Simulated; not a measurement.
Reference: LiNbO3 (R-3c), PBEsol, rigid bands (plane waves, PAW, scalar-relativistic); axes and stresses refer to this cell.

```
LiNbO3
1.0
    2.59121     1.49603     4.54910
   -2.59121     1.49603     4.54910
    0.00000    -2.99207     4.54910
Li Nb O
2 2 6
Direct
  0.25000   0.25000   0.25000
  0.75000   0.75000   0.75000
  0.50000   0.50000   0.50000
  0.00000   0.00000   0.00000
  0.12961   0.37039   0.75000
  0.87039   0.62961   0.25000
  0.75000   0.12961   0.37039
  0.25000   0.87039   0.62961
  0.37039   0.75000   0.12961
  0.62961   0.25000   0.87039
```

- electron mass along x = 0.71 mₑ
- hole mass along z = 2.5 mₑ
- electron mass along z = 0.47 mₑ

**Question.** Change: spin-orbit coupling switched on. What happens to electron mass along x, hole mass along z, electron mass along z?

**Answer.** electron mass along x moves little, to 0.72 mₑ; hole mass along z moves little, to 2.6 mₑ; electron mass along z moves little, to 0.48 mₑ.

Masses are for dilute carriers at 300 K, harmonic means over directions unless an axis is named. Spin-orbit coupling is left out unless a row names it. 

LiNbO3 (R-3c) is not the form stable at room temperature and pressure; it is a metastable, high-pressure, high- or low-temperature or hypothetical form.
